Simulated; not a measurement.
Functionals compared on Br on the 1x1 (100) surface of rock-salt TiC (cut with top plane C + Ti), one in a 2x2 cell, started at the site 'top Ti', in the program (plane waves, PAW). The structure was relaxed with PBE; the other rows are single points on it, each with its references at the same level. Cutoff 420 eV (500 eV for r2SCAN).

Host crystal: rock-salt TiC, a metal or without a clear band gap (PBE).

Slab: 33 atoms, 6.6 Å thick at the start under the adsorbate (thin: gaps and levels are the slab's own); k 5x5x1, smearing 0.1 eV, dipole-corrected; 16 atoms held, the rest relaxed; symmetry of the start imposed; no spin, no spin-orbit, no U, no dispersion correction. At the end it is bonded to Ti. In PBE it is, or lies within 0.03 eV of, the lowest of the starts that converged. These notes are the PBE run's. Adsorption energies are against ½ Br2(g). A negative adsorption energy means that the adsorbate is more stable on the surface than in its reference.

```json
[
 {"functional": "PBE", "adsorption energy (eV)": "-0.57", "work function of the top face (eV)": "6.31", "change of the work function (eV)": "1.86", "rough cost of the single point": "–"},
 {"functional": "RPBE", "adsorption energy (eV)": "-0.47", "work function of the top face (eV)": "6.24", "change of the work function (eV)": "1.95", "rough cost of the single point": "roughly 2.7 core-minutes"},
 {"functional": "r2SCAN", "adsorption energy (eV)": "-0.79", "work function of the top face (eV)": "6.56", "change of the work function (eV)": "2.05", "rough cost of the single point": "very roughly 6 core-minutes"}
]
```

The program is a code for electronic structure.
